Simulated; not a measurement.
Take Ir in the fcc (Cu type) structure (space group Fm-3m, No. 225; a = 3.871 Å) as the base. Axes: x, y, z lie along the cube axes.

(Cell as relaxed with PBE.)

Levels (PAW): PBE (420 eV, spin-orbit coupling left out); r2SCAN (500 eV, scalar-relativistic without spin-orbit coupling).

Each level relaxes its own structure.

| base | PBE | r2SCAN |
|---|---|---|
| volume per atom | 14.50 Å³ | 14.20 Å³ |
| lattice parameter a | 3.871 Å | 3.844 Å |
| band gap | zero | zero |

One thing is altered: a free-standing slab of 7 layers (7 atoms, 1 a layer) is cut normal to [111], with 15 Å of vacuum and the in-plane cell held at bulk.

| quantity | PBE | r2SCAN |
|---|---|---|
| excess energy per area of both faces (slab less bulk energy over the cell's area: twice a surface energy) (uncertain by up to 0.2 J/m²) | 4.6 J/m² | ___ |
| shortest interatomic distance | 2.698 Å | ___ |

### Question
Predict the r2SCAN column.

### Answer

- excess energy per area of both faces (slab less bulk energy over the cell's area: twice a surface energy) (uncertain by up to 0.2 J/m²), r2SCAN: 5.0 J/m²
- shortest interatomic distance, r2SCAN: 2.676 Å

PBE's excess energy per area of both faces lies 0.4 J/m² below r2SCAN's; PBE's shortest interatomic distance lies 0.022 Å above r2SCAN's (0.8 %). Neither level is exact; r2SCAN is the comparison here, not a measurement.

The excess energy carries the mismatch between the slab's and the bulk's meshes. Stability against distortions was not tested. The final runs are not spin-polarised.
